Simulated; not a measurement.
Consider a periodic stack without vacuum, fluorite (1 1 1) on CdF2 (1 1 1) (film strained to the substrate, faces as cut): substrate slab Cd5F8, film Ca4F8, surface cells [[0, 1], [-1, 0]] and [[0, 1], [-1, 0]], film strained by -0.5 and -0.5 %, faces Cd/Cd and F/F as cut (like faces can put a slab off its formula). Its start:

```yaml
crystal:
  lattice:
    - [3.87582, 0.00000, -0.02872]
    - [-1.93791, 3.35656, -0.01240]
    - [-1.65231, -0.48536, 29.41382]
  atoms:
    - { symbol: Cd, position: [0.88277, 0.16576, 0.04101] }
    - { symbol: Cd, position: [0.28605, 0.77857, 0.15718] }
    - { symbol: Cd, position: [0.68096, 0.46367, 0.26369] }
    - { symbol: Cd, position: [0.07872, 0.16020, 0.37074] }
    - { symbol: Cd, position: [0.51844, 0.98037, 0.48592] }
    - { symbol: F, position: [0.93074, 0.10810, 0.12029] }
    - { symbol: F, position: [0.21024, 0.84195, 0.01758] }
    - { symbol: F, position: [0.33179, 0.79129, 0.23656] }
    - { symbol: F, position: [0.63282, 0.44893, 0.18033] }
    - { symbol: F, position: [0.73357, 0.48906, 0.35056] }
    - { symbol: F, position: [0.03144, 0.13714, 0.29264] }
    - { symbol: F, position: [0.18704, 0.30887, 0.49354] }
    - { symbol: F, position: [0.44402, 0.85547, 0.41172] }
    - { symbol: Ca, position: [0.96936, 0.77862, 0.60231] }
    - { symbol: Ca, position: [0.37748, 0.49219, 0.71218] }
    - { symbol: Ca, position: [0.77838, 0.18665, 0.82092] }
    - { symbol: Ca, position: [0.17214, 0.86630, 0.92970] }
    - { symbol: F, position: [0.60721, 0.08707, 0.56555] }
    - { symbol: F, position: [0.31622, 0.45157, 0.62398] }
    - { symbol: F, position: [0.02325, 0.81457, 0.67991] }
    - { symbol: F, position: [0.72530, 0.16463, 0.73602] }
    - { symbol: F, position: [0.42750, 0.51358, 0.79104] }
    - { symbol: F, position: [0.12672, 0.85711, 0.84675] }
    - { symbol: F, position: [0.82303, 0.19716, 0.90071] }
    - { symbol: F, position: [0.52109, 0.53807, 0.95556] }
```

The start was prepared with a machine-learned potential, and the result is one local minimum, with the in-plane cell held and forces under 0.04 eV/Å; the film can end far from its bulk form.

Computed with PBE (plane waves to 420 eV, PAW). Spin–orbit coupling is left out; the runs are not spin-polarised; the substrate slab is two F short of CdF2, and the stack comes out metallic, unlike one of stoichiometric slabs. Its k-point mesh 7×7×1, Fermi–Dirac width 0.05 eV.

Problem. Predict the relaxed interface.

Solution. 
```
Quantity                                                                                   Value
-------------------------------------------------------------------------------  ---------------
interface area                                                                           13.0 Å²
period                                                                                   29.57 Å
gaps between the outermost planes at the two interfaces                          2.18 and 1.90 Å
Ca–F contacts across the interfaces within 1.22 times the sum of covalent radii   1, mean 2.62 Å
```
